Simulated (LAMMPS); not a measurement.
An MD run on a melt made from BN (zinc blende), 1000 atoms, at 4160 K and 2 GPa, brought to that temperature within a few picoseconds.

Method: classical MD, pair style extep, file BN.extep (LAMMPS).

The state found is slow or partial motion within 60 ps, no clear phase and the density is 2.25 ± 0.02 g/cm³. The volume per atom is 9.18 ± 0.07 Å³/atom. The enthalpy per atom is -5.47 ± 0.02 eV/atom, the first peak of g(r), B-N is 1.43 Å, height 4.7 and the coordination number of B by N is 1.94 (counted to 1.98 Å). The coordination number of N by B comes out as 1.94 (counted to 1.98 Å). The first peak of g(r), B-B is 1.61 Å, height 1.7, the coordination number of B by B comes out as 1.06 (counted to 2.02 Å) and the first peak of g(r), N-N is 1.40 Å, height 2.4. The coordination number of N by N comes out as 0.95 (counted to 1.98 Å) and the most common B-B-N angle comes out as at the 3° bin centred on 112.5°, after smoothing over three bins (mean of all 114°). The most common N-B-N angle is at the 3° bin centred on 121.5°, after smoothing over three bins (mean of all 123°) and the most common B-B-B angle comes out as at the 3° bin centred on 58.5°, after smoothing over three bins (mean of all 81°). The cost is very roughly 30 core-minutes.

Potential: file BN.extep of the LAMMPS distribution; its header cites Los et al. Phys. Rev. B 96, 184108 (2017).

Caution: enthalpy drifts during the constant-pressure average: a transition or slow ageing; fluctuation values are void. Caution: at ambient pressure real BN sublimes or decomposes before or as it melts, so this disordered state is the model's.

States go by the mean squared displacement: a species diffuses where it passes 1.5 Å², still rises and gives D over 1e-6 cm²/s (here both B and N pass these marks, but their displacement grows more slowly than linearly with time, so the motion isn't settled diffusion and the phase is left open); a crystal has left its structure where atoms lie 0.35 Å off their sites on average or a cubic box changes its shape by 3 %, or the axial ratios of another lie 8 % off the starting cell's, which the potential's own relaxation can also do.

Uncertainties are statistical and leave out the potential's own error.
